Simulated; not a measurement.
GaAlP₂ (P-4m2, No. 115, 4 atoms in the cell; start mp-1228888) was calculated with dielectric-dependent PBEsol hybrid (plane waves, PAW).

Numerical settings: plane-wave cutoff 460 eV, 6×6×6 k mesh, Fermi–Dirac smearing 0.01 eV, exact-exchange fraction 0.106 as found, scalar-relativistic PAW data made under PBE.

Cell (relaxed with PBEsol):

```
CELL_PARAMETERS angstrom
      3.85883     0.00000     0.00000
      0.00000     3.85883     0.00000
      0.00000     0.00000     5.45336
ATOMIC_POSITIONS crystal
  Al 0.50000 0.50000 0.50000
  Ga 0.00000 0.00000 0.00000
  P  0.00000 0.50000 0.24971
  P  0.50000 0.00000 0.75029
```

Predict the band gap and smallest direct gap on the k points sampled.


- band gap: 2.03 eV (indirect)
- smallest direct gap on the k points sampled: 2.10 eV

Note: cell and atoms aren't relaxed at this level (pressure -0.5 GPa).

Spin–orbit coupling is not included.

Computed values are for the static lattice.

A start named mp-… is a Materials Project structure, which need not be a measured phase.

The program is a code for electronic structure.
